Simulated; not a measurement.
# Effect of ↑↑↑↓↑↓↓↓ start, q = (0, 0, 1/2), 12 atoms on Ni2Si

Take Ni2Si (space group P6_3/mmc, No. 194; a = 3.869 Å, c = 4.917 Å; non-magnetic) as the base.

Modification: the moments start antiparallel in the pattern ↑↑↑↓↑↓↓↓ in a 12-atom cell (cell doubled with q = (0, 0, 1/2) in the reciprocal basis of the base), and the cell is relaxed again.

All numbers come from PBEsol, PAW, 420 eV (no SOC). Settings: 14×14×10 k-points, 0.05 eV Fermi–Dirac smearing.

The volume per atom stays 10.62 Å³ and the lattice parameter a stays 3.869 Å. The c/a ratio is still 1.271 and the shortest interatomic distance stays 2.234 Å. The energy per atom is the same to 0.001 eV and the band gap remains zero.

No phonon test of stability was made. The starting moments died away both in the 12-atom cell and in the base, so both ended in the same non-magnetic state, and the numbers do not describe an antiferromagnet; another magnetic solution may exist. The final runs are not spin-polarised and both use the 6-atom cell.
